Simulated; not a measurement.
# MnP-type NiSi (1 0 0) on silicon (0 0 1), Ga on 3 of 6 substrate sites at each interface (film strained to the substrate, started from cuts of the bulks and a machine-learned relaxation)

A periodic stack without vacuum, MnP-type NiSi (1 0 0) on silicon (0 0 1), Ga on 3 of 6 substrate sites at each interface (film strained to the substrate, started from cuts of the bulks and a machine-learned relaxation): substrate slab Si66Ga6, film Ni40Si30, surface cells [[0, -1], [6, 2]] and [[0, -1], [5, -1]], film strained by -2.6 and -2.4 %, outermost planes Si/Si and Ni/Ni as cut, which need not be the usual terminations and can put a slab off its formula.

The start was prepared with a machine-learned potential, and the result is one local minimum, with the in-plane cell held and forces under 0.04 eV/Å; the film can end far from its bulk form.

Calculation: PBE (plane waves to 420 eV, PAW). No spin–orbit coupling; the runs are not spin-polarised; PBE gaps are too small against experiment. Its k-point mesh 5×2×1, Fermi–Dirac width 0.05 eV.

The interface area comes out as 89.8 Å² and the period is 25.55 Å. The gaps between the outermost planes at the two interfaces is 0.84 and 0.89 Å. The Ni–Si contacts across the interfaces within 1.22 times the sum of covalent radii comes out as 30, mean 2.43 Å. The Ga–Ni contacts across the interfaces within 1.22 times the sum of covalent radii comes out as 18, mean 2.45 Å, the Ga–Si contacts across the interfaces within 1.22 times the sum of covalent radii is 5, mean 2.69 Å and the Si–Si contacts across the interfaces within 1.22 times the sum of covalent radii comes out as 3, mean 2.52 Å. The hole barrier (PBE) is 0.20 eV and the electron barrier (PBE) comes out as 0.41 eV.

```xyz
142
Lattice="5.4697 -0.0002 -0.0948 5.4683 16.4092 -0.2543 -0.9463 2.0099 25.5523" Properties=species:S:1:pos:R:3 pbc="T T T"
Si     5.1503    16.0683     1.5568
Si     2.4878     2.6856     1.8492
Si     5.2710     5.5005     1.7271
Si     2.4877     8.0857     1.7324
Si     5.2050    10.5873     1.7099
Si     7.9773    13.5656     1.6081
Ga     0.7074     1.5662     0.7223
Ga     4.1800     3.7043     0.4973
Si     5.8777     7.5284     0.6027
Ga     3.2134     9.9179     0.3048
Si     6.4757    12.1356     0.5389
Si     9.7135    14.2660     0.1373
Si     8.0049    16.3212     4.3245
Si     5.2606     2.6223     4.3934
Si     2.5254     5.3941     4.5802
Si     5.2364     8.0625     4.4865
Si     7.9952    10.8210     4.3909
Si     5.2892    13.5195     4.3453
Si     3.8551     1.1805     3.0791
Si     1.1668     4.0953     3.1882
Si     3.8388     6.7163     3.1226
Si     6.6211     9.3752     3.1174
Si     3.8744    12.1137     3.0204
Si     6.6409    14.9403     2.9892
Si     5.3230    16.3127     7.0619
Si     2.5685     2.6421     7.2621
Si     5.3003     5.3488     7.2012
Si     2.5753     8.1318     7.2427
Si     5.3144    10.8631     7.1789
Si     8.0549    13.5953     7.0660
Si     1.1709     1.2960     5.9114
Si     3.9267     3.9717     5.8426
Si     6.6352     6.7442     5.8509
Si     3.9263     9.4824     5.8453
Si     6.6566    12.2030     5.7582
Si     9.4024    14.9226     5.6317
Si     8.1189    16.3130     9.7741
Si     5.3342     2.6573     9.9311
Si     2.6078     5.3960     9.9864
Si     5.3712     8.1149     9.8759
Si     8.0926    10.9285     9.8446
Si     5.3593    13.6444     9.9107
Si     3.9609     1.2648     8.5989
Si     1.2253     4.0164     8.6495
Si     3.9561     6.7387     8.5693
Si     6.7188     9.5143     8.5251
Si     3.9759    12.2708     8.5444
Si     6.7045    14.9625     8.4507
Si     5.4457    16.4797    12.6024
Si     2.6157     2.6160    12.7130
Si     5.3725     5.3821    12.6693
Si     2.7028     8.2338    12.5780
Si     5.4109    10.8611    12.6209
Si     8.1216    13.6734    12.6665
Si     1.2746     1.2920    11.3300
Si     3.9770     4.0123    11.3323
Si     6.7365     6.7726    11.2728
Si     4.0566     9.5468    11.1991
Si     6.7599    12.2875    11.2722
Si     9.4913    15.0235    11.2355
Ga     9.0137    15.7944    14.9694
Ga     4.8240     3.3820    15.5945
Si     2.5029     5.5698    15.1886
Ga     5.9300     7.6262    15.1011
Si     7.8882    11.1973    15.3128
Si     5.3460    13.7531    15.2942
Si     4.1180     1.4954    14.1374
Si     1.2343     3.9199    14.1025
Si     3.9952     6.8440    13.9366
Si     6.8791     9.5518    13.9351
Si     4.0808    12.2068    14.0199
Si     6.7647    15.1275    14.0349
Ni     1.0538     3.1410    19.1505
Ni     1.0428     6.6430    19.4362
Ni     6.5489     9.7740    19.4082
Ni     6.5226    12.6677    19.2611
Ni     6.5201    16.2684    18.9560
Ni     1.6757     3.4505    16.5354
Ni     1.6500     6.5818    16.9747
Ni     7.2490     9.2610    16.3378
Ni     7.0986    12.8527    16.6272
Ni     7.0976    15.9002    16.4257
Ni     3.7421     1.4577    16.5777
Ni     3.7110     5.0138    16.9921
Ni     3.8533     7.5883    16.4375
Ni     4.2545    11.9001    16.5504
Ni     3.7876    14.3578    16.8910
Ni    10.0080    17.9152    18.8610
Ni     4.4375     4.8195    19.4047
Ni     4.4853     8.3592    19.5804
Ni     4.4609    11.0626    19.1989
Ni     4.4337    14.5410    19.3696
Si     3.2164     3.1472    18.2083
Si     3.2775     6.6901    18.5569
Si     3.7364     9.7207    17.3807
Si     3.1908    12.7899    18.4455
Si     8.7055    16.2081    18.0103
Si     0.5942     1.4654    17.3227
Si     0.4091     4.9341    17.7549
Si     5.7584     8.1793    17.6984
Si     6.1583    10.9639    17.4452
Si     5.9226    14.4308    17.6922
Ni     1.0722     3.1358    24.3109
Ni     1.1153     6.0603    24.5854
Ni     6.6857     9.8351    24.7467
Ni     6.5396    13.3460    24.2705
Ni     6.6608    16.2225    24.5154
Ni     1.7646     3.0136    21.7793
Ni     1.7466     6.5454    21.8925
Ni     7.2892     9.7050    22.2176
Ni     7.2484    12.9602    21.8314
Ni     7.2593    16.3939    21.4824
Ni     9.2814    17.9528    21.6241
Ni     3.8085     4.7466    21.8638
Ni     3.8638     8.1654    22.2637
Ni     3.8174    11.3567    22.3698
Ni     3.8206    14.6888    21.8381
Ni     4.5121    17.9475    24.6266
Ni     4.4869     4.6993    24.2963
Ni     4.4742     7.6884    24.8603
Ni     4.5676    11.5482    24.9224
Ni     4.5099    14.9828    24.3092
Si     3.2005     3.0627    23.5986
Si     3.1584     6.3203    23.5879
Si     3.3821     9.6672    24.1078
Si     3.2767    13.2044    23.7361
Si     8.5955    16.4922    23.2889
Si     5.0845     3.1022    20.8447
Si     4.9983     6.5533    21.0438
Si     5.1495     9.8365    21.2439
Si     5.0017    12.8193    20.9797
Si     5.0625    16.3393    20.7236
Si     5.9408    17.7829    22.8124
Si     0.5893     4.7351    22.7824
Si     6.0775     7.9957    23.2947
Si     6.0234    11.4166    23.1157
Si     6.0431    14.8230    22.6214
Si     7.8677    17.9293    19.7976
Si     2.2312     4.8201    20.2239
Si     2.3989     8.2520    20.4585
Si     7.9873    11.2047    20.3771
Si     7.6956    14.5404    20.0575
```
